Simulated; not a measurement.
Consider GaN in the zinc blende structure (space group F-43m, No. 216; a = 4.549 Å). Axes: x, y, z lie along the cube axes.

Method: PBE, PAW, 420 eV (no spin-orbit coupling).

Base values:

```
Quantity    Value
--------  -------
Band gap  1.54 eV
```

It is then changed as follows: a free-standing slab of 3 layers (6 atoms, 2 a layer) is cut normal to [110], with 15 Å of vacuum and the in-plane cell held at bulk.

### Question
Estimate the effect on the excess energy per area of both faces and band gap.

### Answer
The excess energy per area of both faces (slab less bulk energy over the cell's area: twice a surface energy) is 3.54 J/m²; the band gap falls by 0.33 eV (1.54 eV → 1.21 eV).

The excess energy carries the mismatch between the slab's and the bulk's meshes. No phonon test of stability was made. This is not the structure that GaN has at room temperature and ambient pressure.
